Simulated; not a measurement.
# A computed series for BeTe: thickness series

Take BeTe in the zinc blende structure (space group F-43m, No. 216; a = 5.605 Å) as the base. Axes: x, y, z lie along the cube axes.

Free-standing slabs (2 atom(s) a layer) normal to [110] with 15 Å of vacuum; in-plane cell held at bulk, atoms relaxed. The single layer starts flat and is kept flat by symmetry.

Method: PBEsol (plane waves to 420 eV, PAW, without spin-orbit coupling).

Notes on the quantities. excess energy per area of both faces: slab less bulk energy over the cell's area: twice a surface energy.

| change | excess energy per area of both faces | band gap | gap character | shortest interatomic distance |
|---|---|---|---|---|
| base | – | 1.84 eV | – | 242.7 pm |
| 1 layer | – | 1.76 eV | direct at U | 220.2 pm |
| 2 layers | ? | ? | ? | ? |
| 3 layers | 1.09 J/m² | 1.05 eV | indirect, Γ → X | 236.3 pm |
| 4 layers | 1.04 J/m² | 1.75 eV | indirect, Γ → Γ–X (83 % along) | 236.4 pm |
| 5 layers | 1.05 J/m² | 1.45 eV | indirect, Γ → X | 236.0 pm |
| 6 layers | 1.04 J/m² | 1.58 eV | indirect, Γ → X | 236.2 pm |
| 7 layers | 1.05 J/m² | 1.41 eV | indirect, Γ → X | 236.1 pm |

Problem. Estimate the withheld entries. The two-layer slab departs from the trend of the thicker ones, so a plain extrapolation will miss.

Solution. 
- 2 layers, excess energy per area of both faces: 0.86 J/m²
- 2 layers, band gap: 2.49 eV
- 2 layers, gap character: indirect, Γ → Γ–X (90 % along)
- 2 layers, shortest interatomic distance: 234.1 pm

The excess energy carries the mismatch between the slab's and the bulk's meshes. Spin-orbit coupling, missing from the scalar runs, can matter with Te. Stability against distortions was not tested. Labels are those of the standard path for the cell's own space group.

The program is a code for electronic structure.
